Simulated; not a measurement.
For L1₂ (Cu3Au-type) Pt₃Co, PBE (plane waves, PAW) gives:

- lattice parameter a = 3.885 Å
- bulk modulus = 228 GPa
- magnetic moment on the Co site = 2.01 μB

Q: What does HSE06 (plane waves, PAW) give for the same quantities?

A: 
- lattice constant a: 3.880 Å (drops by 0.1 %)
- bulk modulus: 230 GPa (hardly moves)
- magnetic moment on the Co site: 2.49 μB (grows by 0.48 μB)

Changes are worked out from the printed values.

Unless a cell is named, each level is at its own relaxed cell (PBE 14.66, HSE06 14.60 Å³/atom).

Levels without +SOC leave out spin–orbit coupling, which shifts energies and cells of such heavy elements.

Spin-polarised runs: PBE (parallel moments), HSE06 (parallel moments).

The program's density-functional and Hartree–Fock values are scalar-relativistic unless marked +SOC, with PAW data made under PBE.
